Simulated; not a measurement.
Base system: CdF$_{2}$ in the fluorite structure (space group Fm-3m, No. 225; a = 5.384 Å).

Levels (PAW): PBEsol (420 eV, without spin-orbit coupling); r2SCAN (500 eV, scalar-relativistic without spin-orbit coupling); HSE06 (420 eV, without spin-orbit coupling).

At the geometry relaxed with PBEsol, these levels gave the following band gaps, in shuffled order: (a) 2.94 eV, (b) 3.80 eV, (c) 5.22 eV.

Q: Match each gap to its level.

A: (a) PBEsol; (b) r2SCAN; (c) HSE06.

Single points use the geometry relaxed with PBEsol. The hybrid gap comes from the SCF mesh plus the semilocal run's edge points and a few special points and is an upper bound. No phonon test of stability was made.
